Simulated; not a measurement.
Structure of amorphous zirconia (Zr$_{16}$O$_{32}$) (periodic cell):

```xyz
48
Lattice="8.8720 0.2837 -0.0921 0.2837 8.5705 -0.0929 -0.0921 -0.0929 8.2448" Properties=species:S:1:pos:R:3 pbc="T T T"
Zr     0.0781     0.6938     7.0309
Zr     7.7283     6.9167     4.4071
Zr     0.6363     3.7977     4.6818
Zr     2.3308     8.0263     4.6334
Zr     5.3252     8.6479     3.0358
Zr     8.0052     1.3453     3.6004
Zr     5.0017     4.7832     0.5329
Zr     2.4263     5.4984     2.4634
Zr     7.7749     6.8786     0.8235
Zr     5.9702     1.1590     0.2605
Zr     4.9102     5.0658     4.5458
Zr     3.6656     2.1140     6.1140
Zr     1.6836     5.2650     7.5022
Zr     1.9008     2.2288     2.0642
Zr     6.9322     3.9071     6.5708
Zr     3.3216     8.1640     0.3766
O      6.9836     5.0318     0.4946
O      8.7459     5.0855     6.5792
O      1.3583     0.9045     0.4849
O      7.4696     2.2181     7.7493
O      5.3888     5.3007     6.6302
O      7.7141     8.2359     7.6958
O      6.3978     1.5192     2.2047
O      0.6660     5.6655     3.8355
O      1.9912     7.2829     6.9508
O      3.4711     6.0633     0.3688
O      4.4853     4.7199     2.4782
O      3.7193     0.6613     4.5725
O      5.2234     3.0960     5.1922
O      1.1058     0.6256     3.3043
O      7.1893     4.8723     4.6514
O      8.2827     2.5104     5.3930
O      5.7636     6.7631     3.7704
O      3.1679     6.0906     4.5861
O      4.9455     2.9052     7.8521
O      2.1891     3.9120     0.9043
O      2.3816     3.7997     6.2456
O      0.8480     6.1109     1.0121
O      4.1836     0.5089     7.3687
O      7.9820     7.7825     2.5836
O      6.4616     0.3676     4.6203
O      3.1329     7.4494     2.4655
O      5.6684     7.7860     1.0252
O      0.2225     8.0668     5.1962
O      3.7078     1.2414     1.7508
O      2.3884     3.5580     3.5999
O      8.8462     3.1313     2.8568
O      1.8019     1.1906     6.0276
```

Calculation: PBE, scalar-relativistic without spin-orbit coupling (plane waves to 420 eV, PAW).

The cell was made by melting and quenching with the CHGNet potential and then relaxed with DFT. O atoms were pushed apart under 1.9 Å during the dynamics, to hinder bonds among them. The hot cell started wider than the set density and was brought back towards it in steps. It is the lowest in DFT energy of 2 quenches. It is a model cell: composition and starting density were chosen by hand, and all elements were melted together. No dispersion term was used. Its density started from a set value of 4.99 and ended at 5.23 g/cm³. The simulated quench (nominally 480 K/ps over its main leg) is rapid and tends to freeze in more defects than a deposited or slowly cooled glass has. Values belong to this one cell and scatter from quench to quench. Volume and shape were free in the relaxation.

Bonds are counted up to Zr-Zr 3.41 Å, Zr-O 2.70 Å, O-O 1.58 Å. Two cations that share two anions don't count as bonded, nor two that share one unless they lie closer than Zr-Zr 3.32 Å.

Problem. Give the coordination numbers, mean bond lengths and angles.

Solution. 
```
Item                                                                       Value
---------------------------------  ---------------------------------------------
Mean coordination of Zr by anions  6.50 (2 with 5, 6 with 6, 6 with 7, 2 with 8)
Mean coordination of O                                3.25 (24 with 3, 8 with 4)
Mean Zr-O bond                             2.170 Å (spread 0.131 Å, 104 counted)
Bond angle at Zr                                       mean 101.8°, spread 29.4°
Bond angle at O                                        mean 111.6°, spread 19.1°
```

Problem. List the pairs of like atoms that count as bonded by the rules above.

Solution. There are none by these rules.

Problem. What Bader charges do the atoms carry, from a run on one k-point at (1/4, 1/4, 1/4)?

Solution. Means (range): Zr +2.56 e (+2.53 to +2.60), O -1.28 e (-1.33 to -1.24).
```tsv
atom	charge (e)
Zr1	+2.60
Zr2	+2.54
Zr3	+2.53
Zr4	+2.58
Zr5	+2.57
Zr6	+2.56
Zr7	+2.53
Zr8	+2.54
Zr9	+2.53
Zr10	+2.55
Zr11	+2.58
Zr12	+2.59
Zr13	+2.56
Zr14	+2.59
Zr15	+2.54
Zr16	+2.58
O17	-1.26
O18	-1.32
O19	-1.29
O20	-1.27
O21	-1.29
O22	-1.29
O23	-1.25
O24	-1.28
O25	-1.30
O26	-1.29
O27	-1.27
O28	-1.26
O29	-1.27
O30	-1.25
O31	-1.29
O32	-1.31
O33	-1.26
O34	-1.27
O35	-1.30
O36	-1.30
O37	-1.30
O38	-1.28
O39	-1.27
O40	-1.25
O41	-1.24
O42	-1.27
O43	-1.33
O44	-1.29
O45	-1.30
O46	-1.28
O47	-1.25
O48	-1.28
```
